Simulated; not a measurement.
## Surface energy of the Bi(0001) slab, the mean of its two faces: levels of theory

We look at the surface energy of the Bi(0001) slab, the mean of its two faces. Reaction: 6 Bi (R-3m) → cell A.

A: a slab of Bi (R-3m) cut along (0001), 6 atoms, hexagonal cell of 4.58 Å (18.2 Å²), symmetry P-3m1, 9.9 Å thick under 16 Å of vacuum, in-plane vectors held at the crystal's; planes from bottom to top: Bi × 6, in three puckered bilayers, with longer and weaker bonds between them than within them; all atoms within 0.5 Å of the crystal's sites, so no reconstruction; spin state with PBE: run without spin.

Setting: static, neutral cells (PAW) whose structures rest at the PBE level. The program runs with its default PAW set. Other levels take these structures. The lattices are those relaxed with PBE, so at other levels the solids can be strained, which adds to the spread. A dispersion term (D3(BJ), or D4 for r2SCAN) was computed beside these levels and is taken off wherever the name lacks it. Spin-orbit coupling is left out.

```csv
Method,value (J/m²)
PBE,0.16
PBE+D3(BJ),0.41
LDA,…
PBEsol,0.28
RPBE,…
r2SCAN+D4,0.27
```

Fill in the missing entries.


- LDA, value (J/m²): 0.35
- RPBE, value (J/m²): 0.05

The levels span 0.36 J/m², from RPBE (0.05) to PBE+D3(BJ) (0.41).

Rough cost of one single point on cell A, against PBEsol's on the same shared machine and with each level's own mesh and cutoff: r2SCAN about 2 times.
